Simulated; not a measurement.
Defect: Zr vacancy in ZrB2 (P6/mmm), neutral cell. The step: a nearby Zr atom hops onto the vacant site; the atom moves 3.57 Å along (0.00, 0.00, -1.01) of the unit cell; the moving atom starts with neighbours 12 B at 2.54; 6 Zr at 3.17 Å and ends with 12 B at 2.54; 6 Zr at 3.17 Å. DFT values are from the program (plane-wave PAW, 420 eV unless said) in a cell of 81 host sites, spin-restricted, static, with no finite-size correction. Forms of the defect that were not tried may lie lower. For the PBE band: the saddle point's order was not checked, and it lies on a symmetry element of the cell, where a band can be held.

```json
[
 {"Level": "CHGNet universal potential (has no charge state), its own band", "Forward barrier (eV)": "4.19", "Cost of the band or of the saddle's single point": "-"},
 {"Level": "PBE, a 2×2×2 k-point mesh shifted by half a step along c, band relaxed", "Forward barrier (eV)": "8.07", "Cost of the band or of the saddle's single point": "roughly 70 core-minutes"},
 {"Level": "PBE, a 3×3×3 k-point mesh shifted by half a step along c, same geometries", "Forward barrier (eV)": "8.17", "Cost of the band or of the saddle's single point": "roughly 4 core-minutes"},
 {"Level": "r2SCAN at 500 eV, a 2×2×2 k-point mesh shifted by half a step along c, same geometries", "Forward barrier (eV)": "8.18", "Cost of the band or of the saddle's single point": "very roughly 2.7 core-minutes"}
]
```

The program is a first-principles code.
